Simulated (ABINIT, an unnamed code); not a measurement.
An ABINIT input for a self-consistent single point of Rb3Sr (I4/mmm, 4 atoms in the cell) (DFT, PBEsol, plane waves, PAW (JTH v2.0 PBE PAW, files made for PBE)):

```
# Rb3Sr, JTH v2.0 PBE PAW
pp_dirpath "./"
pseudos "Rb.GGA_PBE-JTH.xml, Sr.GGA_PBE-JTH.xml"
acell 3*1.0
rprim
        -6.3183654381    6.3183654381   12.8384421325
         6.3183654381   -6.3183654381   12.8384421325
         6.3183654381    6.3183654381  -12.8384421325
natom 4
ntypat 2
znucl 37 38
typat 1 1 1 2
xcart
         0.0000000000    3.3435350000    3.3969055000
         3.3435350000    0.0000000000    3.3969055000
         0.0000000000    0.0000000000    6.7938110000
         0.0000000000    0.0000000000    0.0000000000
      Angstrom
ecut 40 Ry
pawecutdg 80 Ry
pawxcdev 0
ixc -116133
occopt 3
tsmear 0.136 eV
nband 25
kptopt 1
ngkpt 5 5 5
nshiftk 1
shiftk 0 0 0
nstep 60
toldfe 1.0e-09
prtwf 0
prtden 0
```

### Question
Give the unnamed-code input for the same structure, mesh, smearing and functional.

### Answer
This is the input that was run; spellings and numerical settings could be chosen otherwise.

Unnamed-code input:
```yaml
crystal:
  lattice:
    - [-3.34353500, 3.34353500, 6.79381100]
    - [3.34353500, -3.34353500, 6.79381100]
    - [3.34353500, 3.34353500, -6.79381100]
  atoms:
    - { symbol: Rb, position: [0.75000000, 0.25000000, 0.50000000] }
    - { symbol: Rb, position: [0.25000000, 0.75000000, 0.50000000] }
    - { symbol: Rb, position: [0.50000000, 0.50000000, 0.00000000] }
    - { symbol: Sr, position: [0.00000000, 0.00000000, 0.00000000] }
basis:
  ecutwfc: 420.0
kpoints:
  mp_grid:
    grid: [5, 5, 5]
hamiltonian:
  xc: pbesol
  pseudopotentials:
    paw: { folder: ./paw }
    kind: paw
scf:
  occupations:
    method: fermi_dirac
    width: 0.136
output:
  forces: true
  eigenvalues: true
  stress: true
```

Basis, cutoffs, solver keys and any potentials are the target program's own. This input uses DFT, PBEsol, plane waves, PAW files made with PBE. Both were run: pressure -0.02 GPa in ABINIT and -0.03 in the unnamed code. The unnamed code's pressure is the one without its finite-basis correction.

On ABINIT: the starting cell comes from a database of computed structures (which also holds hypothetical and non-ambient phases and stackings), without a prior relaxation at this level. For this run, on top of that: lattice scaled by 0.98. The potentials were made for another functional than the one used.

On the unnamed code: the starting cell comes from a database of computed structures (which also holds hypothetical and non-ambient phases and stackings), without a prior relaxation at this level. For this run, on top of that: lattice scaled by 0.98.
